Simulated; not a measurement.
# A computed series for Au: response to strain

The parent structure is Au in the fcc (Cu type) structure (space group Fm-3m, No. 225; relaxed with 0.1 eV smearing).

```
Au
1.0
    0.00000     2.04148     2.04148
    2.04148     0.00000     2.04148
    2.04148     2.04148     0.00000
Au
1
Cartesian
  0.00000   0.00000   0.00000
```

Cartesian axes are those of the cell as printed.

Strains are applied to the cell and any free atomic positions relax; under biaxial strain the out-of-plane vector relaxes too.

Level of theory: plane-wave PAW DFT at the PBEsol level (unnamed code 420 eV), no spin-orbit coupling.

Candidates:
(a) biaxial strain +1.97 %, plane normal [111]
(b) biaxial strain −3.86 %, plane normal [110]
(c) isotropic strain +3.72 %
(d) isotropic strain +3.89 %

For the base:

| Property | Result |
|---|---|
| Pressure | 0.0 GPa |

Notes on the quantities. pressure: mean of the normal stresses, compression positive.

Question: Order them by pressure, highest first.

Answer: (b) biaxial strain −3.86 %, plane normal [110] (2.4 GPa), (a) biaxial strain +1.97 %, plane normal [111] (-1.8 GPa), (c) isotropic strain +3.72 % (-13.9 GPa), (d) isotropic strain +3.89 % (-14.3 GPa)

No symmetry-breaking start was tried, so stability is untested.
